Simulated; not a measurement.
Ni: alloy series

The parent structure is Ni in the fcc (Cu type) structure (space group Fm-3m, No. 225; a = 3.4628 Å; ferromagnetic).

The other end (x = 1) is Fe in the fcc (Cu type) structure (space group Fm-3m, No. 225; non-magnetic): 9.87 Å³/atom, gap zero; this end may not be an ambient phase.

Fe replaces a fraction x of Ni; each row is one arrangement (x, atoms in the cell, starting space group or random), fully relaxed. All were started ferromagnetic; both cells at x = 0.75 ended ferrimagnetic, with one of the three Fe moments opposed to the other two.

Calculations: PBEsol, spin-orbit coupling left out.

Notes on the quantities. mixing energy: to 0.01 eV only: unlike meshes or grids; deviation of the volume from the linear: Vegard-type) interpolation.

```tsv
variant	mixing energy	largest site moment	deviation of the volume from the linear	density
base	–	0.65 μB	–	9.39 g/cm³
x(Fe) = 0.25, 4 atoms, Pmmm	-0.06 eV/atom	2.65 μB	+3.3 %	9.09 g/cm³
x(Fe) = 0.25, 4 atoms, I4/mmm	-0.08 eV/atom	2.75 μB	+3.3 %	9.09 g/cm³
x(Fe) = 0.75, 4 atoms, P4/mmm	-0.03 eV/atom	1.96 μB	+4.3 %	9.00 g/cm³
x(Fe) = 0.75, 4 atoms, Cmmm	[?]	[?]	[?]	9.03 g/cm³
```

### Question
Complete the table.

### Answer

- x(Fe) = 0.75, 4 atoms, Cmmm, mixing energy: +0.02 eV/atom
- x(Fe) = 0.75, 4 atoms, Cmmm, largest site moment: 1.92 μB
- x(Fe) = 0.75, 4 atoms, Cmmm, deviation of the volume from the linear: +4.0 %

The magnetic state is the one reached from the starting moments; the real material's order can differ, and small cells can't hold many antiferromagnetic ones. Each cell is one ordered arrangement of few atoms, which overstates ordering effects compared with a random alloy. Stability against distortions was not tested. Starting moments died away for pure fcc Fe, and one Fe moment turned over in each cell at x(Fe) = 0.75; other magnetic solutions may exist, and could lie lower and change the mixing energies. Spin-polarised in the final run: FeNi3, base and Fe3Ni; the other runs are not. This is not the structure that Fe has at room temperature and ambient pressure.
